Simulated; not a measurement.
MgS under a change: biaxial strain +0.50 %, plane normal [001], relaxed out of plane

Take MgS in the rock salt structure (space group Fm-3m, No. 225; a = 5.203 Å) as the base. Axes: x, y, z lie along the cube axes.

Now apply this change: biaxial strain +0.50 %, plane normal [001], relaxed out of plane (Cartesian); in-plane vectors clamped, the third vector and the atoms free.

Computed with r2SCAN/PAW, without spin-orbit coupling. Settings: 11×11×11 k-points, 0.05 eV Fermi–Dirac smearing.

The volume per atom increases by 0.125 Å³ (17.61 Å³ → 17.73 Å³) and the space group becomes I4/mmm (No. 139) (base: Fm-3m (No. 225)). The shortest interatomic distance falls by 0.0075 Å to 2.594 Å and the energy rises by 0.5 meV/atom. The pressure (mean of the normal stresses, compression positive) goes from zero to -5.5 kbar and the band gap shrinks by 0.05 eV, from 3.46 eV to 3.41 eV. The gap character comes out as indirect, Γ → M and the smallest direct gap drops by 0.07 eV, from 4.64 eV to 4.57 eV. The electron mass changes from 0.53 mₑ along k, 0.31 mₑ across (at X) to 0.52 mₑ along k, 0.31 mₑ across (at X) and the valence-band top at Γ (three highest levels, from the VBM) changes from 0.00, 0.00, 0.00 eV to 0.00, 0.00, -0.03 eV. The valley order (the lowest conduction-band minima on the path, energy above the VBM, named in the base's zone) becomes X along [001] 3.41 eV; X along [100] 3.45 eV; Γ 4.57 eV (base: X along ⟨100⟩ 3.46 eV; Γ 4.64 eV) and the out-of-plane strain is -0.29 %.

Final structure (turned so that z lies along the plane normal):

```
CELL_PARAMETERS angstrom
      3.69750     0.00000     0.00000
      0.00000     3.69750     0.00000
      1.84875    -1.84875     2.59405
ATOMIC_POSITIONS crystal
  Mg 0.00000 0.00000 0.00000
  S  0.50000 0.50000 0.00000
```

Masses are band curvatures over ±0.01 Å⁻¹ around the edge. Along k means along the line from Γ to the band edge. No phonon test of stability was made. k-point labels follow each cell's own Brillouin zone.
